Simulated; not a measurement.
## BaTe: energy against volume

BaTe (rock salt, Fm-3m, 41.807 Å³/atom at rest, cube axes along x, y and z) under an equal strain ε along all three axes. PBEsol in a plane-wave DFT program (PAW, default set), 420 eV, 8×8×8 Γ-centred mesh, Fermi-Dirac smearing 0.05 eV; ions are relaxed within the symmetry of each cell.

Here V stands for volume and E for E less E0.

```
volume (Å³/atom)  E less E0 (meV/atom)  pressure (GPa)
----------------  --------------------  --------------
39.348                           16.16            2.22
39.954                            8.94            1.61
40.565                            3.90            1.03
41.183                            0.96            0.50
41.807                            0.00            0.00
42.437                            0.92           -0.46
43.074                            3.64           -0.90
43.717                            8.05           -1.30
44.366                           14.08           -1.67
45.684                               ?               ?
```

Taking the third-order Birch-Murnaghan form, a cubic in V^(-2/3) for E over the 9 complete rows: With u = V^(-2/3) - 0.0831, the rows have u = 0.0033407, 0.0024644, 0.0016030, 0.0007535, -0.0000829, -0.0009066, -0.0017190, -0.0025189, -0.0033067. Least squares gives E = 0.009 + 230.8·u + 1367468·u² + 3268733·u³. Residuals (row less fit): -0.003, 0.008, -0.006, -0.001, 0.001, -0.001, 0.004, -0.002, 0.000; standard error 0.005 (degrees of freedom: 5). Its minimum lies at u = -0.0000844, so V0 = (0.0830156)^(-3/2) = 41.81. There d²E/du² = 2733000 and d³E/du³ = 1.961e7, so B0 = (4/9) × 41.81^(-7/3) × 2733000 × 0.160218 = 32.1 GPa (the last factor turns the table's units into GPa).

**Question.** Estimate the missing E (V = 45.684); what did the run itself give?

**Answer.** u = -0.0048489, so E = 0.009 + 230.8 × (-0.0048489) + 1367468 × (-0.0048489)² + 3268733 × (-0.0048489)³ = 30.669 meV/atom. The calculation gives 30.64 meV/atom, 0.029 meV/atom below the prediction (0.1 % of the range of E in the table). The row lies outside the fitted rows, so this is an extrapolation. The fitted rows scatter about the curve by at most 0.008 meV/atom.

Other structures, which can take over under pressure, weren't tried. Rows are the converged runs of the series near zero and its far end; series whose fitted rows scatter by over a few per cent of the range, as at a crossing or softening among them, aren't shown in this form.
